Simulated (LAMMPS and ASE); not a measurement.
Interatomic potentials scored against PBE on 6 thermal frames of hot crystalline CoAl (CsCl type), 54 atoms, from CHGNet MD at 2050 K and 0 GPa (meant as a melt, but the atoms still vibrate about their CsCl-type sites, so this tests a hot crystal and not a liquid).

Reference: DFT, PBE, plane waves, the unnamed code's default PAW set, run with the unnamed code at one k-point, whose own sampling error enters the misses (most for metals); rms force 1.29 eV/Å, static pressure 1.6 GPa, which carries the basis error of a finite cutoff. Potentials ran in LAMMPS and ASE. The frames were drawn by MD with CHGNet 0.3.0, so they lie where that potential goes, which can favour it. The MPtrj networks were trained on PBE and PBE+U, and their training set holds relaxations of crystals, many of these compositions among them. Potentials trained on another functional, or fitted to measurement, also carry the gap between that and the reference.

- MEAM MoCoNiVFeAlCr_2nn.meam: classical MD, LAMMPS pair style meam, file MoCoNiVFeAlCr_2nn.meam
- EAM-type CoAl.eam.alloy: classical MD, LAMMPS pair style eam/alloy, file CoAl.eam.alloy
- CHGNet r2SCAN: CHGNet transfer-learned on r2SCAN data
- SevenNet-0: SevenNet-0, trained on MPtrj
- SevenNet-l3i5: SevenNet-l3i5, trained on MPtrj
- CHGNet 0.3.0: CHGNet 0.3.0, trained on MPtrj (PBE and PBE+U)

Task: Which of these can stand in for the reference forces here, and which do worse than predicting no force at all?

Result: Best of all: SevenNet-l3i5, 14 % of the rms force. Best of those that run as cheap classical or fitted potentials: EAM-type CoAl.eam.alloy, 30 %. Within 20 %: SevenNet-0, SevenNet-l3i5, CHGNet 0.3.0. Worse than zero force: none. All, as per cent of the rms force: SevenNet-l3i5 14, SevenNet-0 15, CHGNet 0.3.0 16, EAM-type CoAl.eam.alloy 30, CHGNet r2SCAN 49, MEAM MoCoNiVFeAlCr_2nn.meam 58.
